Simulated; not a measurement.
The complex W vacancy + Ta on the W site in bcc W (the W site; W 2.76 Å away) and its isolated parts, neutral cells.

Level of theory: PBE, PAW (plane waves to 420 eV). Cell and caveats: 54-site cell; 4×4×4 shifted k-points; no spin–orbit coupling; not converged in cell size; the relaxation kept the symmetry of the starting site.

```
defect            charge  E_f, elements as references (eV)
----------------  ------  --------------------------------
W vacancy              0                              3.11
Ta on the W site       0                             -0.48
```

Task: Is the complex bound, by how much, and in which charge state?

Result: The complex has charge 0 and E_f = 2.66 eV: 3.11 + -0.48 − (2.66) = -0.03 eV, within the error of this cell, so no clear binding.
